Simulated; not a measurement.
Data:

End structure of a constructed model of the (111)B surface of zinc-blende InP (in the relaxation 3 P–P bonds formed), P-terminated, 2x2 P adatom at H3 (bottom of the slab: 3 H on 4 bottom sites):

```yaml
crystal:
  lattice:
    - [8.42871, 0.00000, 0.00000]
    - [-4.21436, 7.29948, 0.00000]
    - [0.00000, 0.00000, 30.00000]
  atoms:
    - { symbol: In, position: [0.32883, 0.17117, 0.32474] }
    - { symbol: In, position: [0.84229, 0.17123, 0.32467] }
    - { symbol: In, position: [0.32877, 0.65771, 0.32467] }
    - { symbol: In, position: [0.83323, 0.66677, 0.34623] }
    - { symbol: P, position: [0.16660, 0.33340, 0.35801] }
    - { symbol: P, position: [0.66178, 0.32354, 0.35683] }
    - { symbol: P, position: [0.17646, 0.83822, 0.35683] }
    - { symbol: P, position: [0.66163, 0.83837, 0.35681] }
    - { symbol: In, position: [0.16667, 0.33333, 0.44324] }
    - { symbol: In, position: [0.66667, 0.33333, 0.44324] }
    - { symbol: In, position: [0.16667, 0.83333, 0.44324] }
    - { symbol: In, position: [0.66667, 0.83333, 0.44324] }
    - { symbol: P, position: [0.00000, 0.00000, 0.47191] }
    - { symbol: P, position: [0.50000, 0.00000, 0.47191] }
    - { symbol: P, position: [0.00000, 0.50000, 0.47191] }
    - { symbol: P, position: [0.50000, 0.50000, 0.47191] }
    - { symbol: In, position: [0.00455, 0.00184, 0.55767] }
    - { symbol: In, position: [0.49764, 0.00236, 0.55779] }
    - { symbol: In, position: [0.99974, 0.50026, 0.55857] }
    - { symbol: In, position: [0.49816, 0.49545, 0.55767] }
    - { symbol: P, position: [0.33331, 0.16669, 0.58856] }
    - { symbol: P, position: [0.83278, 0.16529, 0.58597] }
    - { symbol: P, position: [0.33471, 0.66722, 0.58597] }
    - { symbol: P, position: [0.83261, 0.66739, 0.58626] }
    - { symbol: In, position: [0.33337, 0.16663, 0.67998] }
    - { symbol: In, position: [0.81774, 0.13547, 0.67123] }
    - { symbol: In, position: [0.36453, 0.68226, 0.67123] }
    - { symbol: In, position: [0.81762, 0.68238, 0.67149] }
    - { symbol: P, position: [0.14549, 0.35451, 0.71063] }
    - { symbol: P, position: [0.70888, 0.35434, 0.71066] }
    - { symbol: P, position: [0.14566, 0.79112, 0.71066] }
    - { symbol: P, position: [0.66638, 0.83362, 0.71328] }
    - { symbol: H, position: [0.33265, 0.16735, 0.26682] }
    - { symbol: H, position: [0.83467, 0.16743, 0.26675] }
    - { symbol: H, position: [0.33257, 0.66533, 0.26675] }
    - { symbol: P, position: [0.99990, 0.50010, 0.71616] }
```

Slab: 36 atoms, 13.9 Å thick at the start with caps and adatoms (thin: gaps and levels are the slab's own); k 3x3x1, smearing 0.025 eV, dipole-corrected; 8 atoms held, the rest relaxed; start symmetry kept, larger cells not searched; no spin, no spin-orbit, no U. In PBE it is, or lies within 0.01 eV a 1x1 cell of, the lowest of the 3 structures of its composition computed so far; subsurface sites and larger cells were not tried.

Question: What is the computed highest filled level below the top vacuum level (PBE)?

Answer: 5.13 eV

Question: Estimate the gap of the slab on its k-mesh that PBE returns for this input.

Answer: 0.36 eV
